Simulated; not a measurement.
Formation energies carbides, borides, silicides and germanides: HSE06 from PBE

Each is the energy of the compound less that of its elements in their usual solids (graphite, black P, α-B, solid Br, I and Hg) or diatomic gases, per atom. Values in eV/atom. Rows that turn metallic or change their spin order or moment between the two levels are left out.

All numbers come from an electronic-structure code, plane waves with PAW, the program's default PAW set, cutoff 420 eV. The structures are at rest with PBE+D3(BJ); other levels are single points on them. HSE06 runs on coarser k-point meshes, mended by the PBE difference between the two meshes. Neutral cells; Fermi-Dirac smearing of at most 0.10 eV in the solids, energies taken to zero width. The lattices are those relaxed with PBE+D3(BJ), so at other levels the solids can be strained, which adds to the spread. A dispersion term (D3(BJ), or D4 for r2SCAN) was computed beside these levels and is taken off wherever the name lacks it. No zero-point or thermal terms. † marks rows with a model cell or a structure that isn't matched here to a measured phase.
- Graphite, a reference for every row, is a semimetal with partly filled levels, where a hybrid on a coarse mesh is less sure.
- KC2 has an odd number of electrons per formula unit and was run without spin, so a magnetic state may lie lower.

| system | spin state with PBE | PBE | HSE06 |
|---|---|---|---|
| 1. Be2C (Fm-3m) | solids without spin | -0.24 | -0.31 |
| 2. BeC2 (I4/mmm) † | solids without spin | 0.82 | 0.83 |
| 3. BeC2 (P4₂/mnm) † | solids without spin | 0.83 | 0.84 |
| 4. SiC (2H, wurtzite) | solids without spin | -0.21 | ___ |
| 5. SiC (P6₃/mmc) † | solids without spin | 0.24 | 0.21 |
| 6. KC2 (I4/mmm) † | solids without spin | 0.41 | 0.45 |

Question: Use a least-squares line through the complete rows, the HSE06 value on the PBE value, to estimate the missing value.

Answer: With x = the PBE value and y = the HSE06 value, the five complete rows give Σx = 2.06, Σy = 2.02, Σx² = 1.6446, Σxy = 1.6871. The slope is b = (nΣxy − ΣxΣy)/(nΣx² − (Σx)²) = 1.074 and the intercept a = (Σy − bΣx)/n = -0.038 eV/atom. The fitted rows themselves scatter about the line by 0.02 eV/atom (root mean square; median size 0.01), most for row 6 (0.05). For row 4, x = -0.21 gives y = -0.038 + (1.074) × (-0.21) = -0.26 eV/atom. The run itself gives -0.28 eV/atom, so the line misses by 0.02 eV/atom.
